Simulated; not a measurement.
Take ZrB2 (space group P6/mmm, No. 191; a = 3.1714 Å, c = 3.5418 Å; relaxed with 0.1 eV smearing) as the base. Axes: x lies along a and z along c of the hexagonal cell.

Computed with PBE, without spin-orbit coupling.

Strains are applied to the cell and any free atomic positions relax.

One change was made to it. Results:

The energy goes up by 4.2 meV/atom; the shortest interatomic distance stays 1.831 Å; the pressure (mean of the normal stresses, compression positive) goes from zero to 0.2 GPa.

Problem. Name the change that was made.
(A) tensor shear ε_xz = +0.57 %
(B) tensor shear ε_xz = +1.71 %
(C) tensor shear ε_xz = +0.29 %
(D) tensor shear ε_xz = +1.14 %
(E) tensor shear ε_xz = +0.86 %

Solution. D, tensor shear ε_xz = +1.14 %. For comparison, the energy relative to the base in the other runs: tensor shear ε_xz = +1.71 % gives +9.4 meV/atom; tensor shear ε_xz = +0.86 % gives +2.4 meV/atom; tensor shear ε_xz = +0.57 % gives +1.0 meV/atom; tensor shear ε_xz = +0.29 % gives +0.3 meV/atom.

No phonon test of stability was made. All final runs are without spin polarisation.
